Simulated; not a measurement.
# A series of runs on Te2Mo (P2_1/m, 6 atoms in the cell)

```xyz
6
Lattice="6.3616 0.0000 0.0000 0.0000 3.4804 0.0000 -0.0857 0.0000 36.1759" Properties=species:S:1:pos:R:3 pbc="T T T"
Te     0.4655     2.6103    16.0429
Te     5.8104     0.8701    20.1330
Te     3.5915     0.8701    16.6156
Te     2.6844     2.6103    19.5603
Mo     5.1648     2.6103    18.1795
Mo     1.1110     0.8701    17.9964
```

Base run A: LDA (PW92), PAW files made with PBE run with an electronic-structure code, self-consistent single point.

Its settings: basis.ecutwfc = 420 eV; kpoints.mp_grid.grid = 4 8 1; hamiltonian.xc = lda; hamiltonian.pseudopotentials = {kind: paw} (the program's default PAW files); scf.occupations.method = fermi_dirac; scf.occupations.width = 0.1 eV.

The starting cell comes from a database of computed structures (which also holds hypothetical and non-ambient phases and stackings), without a prior relaxation at this level. It holds a single MoTe2 sheet with vacuum along the third axis, so the pressure is an average over sheet and vacuum and depends on the cell's height; it is no bulk pressure. Spin polarisation is off. The program's pressure includes its estimate of the finite-basis (Pulay) stress.

ΔF is the free energy per atom less that of run A. With the tetrahedron method (run I), forces and pressure need not agree with the energy where bands are partly filled, as they are here. 

```json
[
 {"run": "A", "scf.occupations.method, scf.occupations.width": "fermi_dirac, 0.1 eV", "ΔF (meV/atom)": "0.00", "pressure (GPa)": "-0.89", "largest force (eV/Å)": "0.480", "TS (meV/atom)": "8.3"},
 {"run": "B", "scf.occupations.method, scf.occupations.width": "gaussian, 0.1 eV", "ΔF (meV/atom)": "3.0", "pressure (GPa)": "-0.89", "largest force (eV/Å)": "0.484", "TS (meV/atom)": "0.8"},
 {"run": "C", "scf.occupations.method, scf.occupations.width": "gaussian, 0.2 eV", "ΔF (meV/atom)": "1.63", "pressure (GPa)": "-0.89", "largest force (eV/Å)": "0.481", "TS (meV/atom)": "4.0"},
 {"run": "D", "scf.occupations.method, scf.occupations.width": "fermi_dirac, 0.2 eV", "ΔF (meV/atom)": "-16.2", "pressure (GPa)": "-0.86", "largest force (eV/Å)": "0.469", "TS (meV/atom)": "50.1"},
 {"run": "E", "scf.occupations.method, scf.occupations.width": "methfessel_paxton, 0.2 eV", "ΔF (meV/atom)": "3.7", "pressure (GPa)": "-0.89", "largest force (eV/Å)": "0.483", "TS (meV/atom)": "-1.1"},
 {"run": "F", "scf.occupations.method, scf.occupations.width": "methfessel_paxton, 0.3 eV", "ΔF (meV/atom)": "4.6", "pressure (GPa)": "-0.89", "largest force (eV/Å)": "0.483", "TS (meV/atom)": "-3.9"},
 {"run": "G", "scf.occupations.method, scf.occupations.width": "cold, 0.05 eV", "ΔF (meV/atom)": "3.4", "pressure (GPa)": "-0.89", "largest force (eV/Å)": "0.485", "TS (meV/atom)": "0.2"},
 {"run": "H", "scf.occupations.method, scf.occupations.width": "cold, 0.2 eV", "ΔF (meV/atom)": "4.1", "pressure (GPa)": "-0.89", "largest force (eV/Å)": "0.478", "TS (meV/atom)": "-2.8"},
 {"run": "I", "scf.occupations.method, scf.occupations.width": "tetrahedron, default", "ΔF (meV/atom)": "3.6", "pressure (GPa)": "-0.88", "largest force (eV/Å)": "0.493", "TS (meV/atom)": "0.0"}
]
```

Run F against A: The free energy goes up by 4.6 meV/atom, the pressure stays at -0.89 GPa and the largest force hardly changes (0.480 to 0.483 eV/Å).

Run B against A: The free energy rises by 3.0 meV/atom, the pressure stays at -0.89 GPa and the largest force moves little (0.480 to 0.484 eV/Å).

Keys are those of the program.
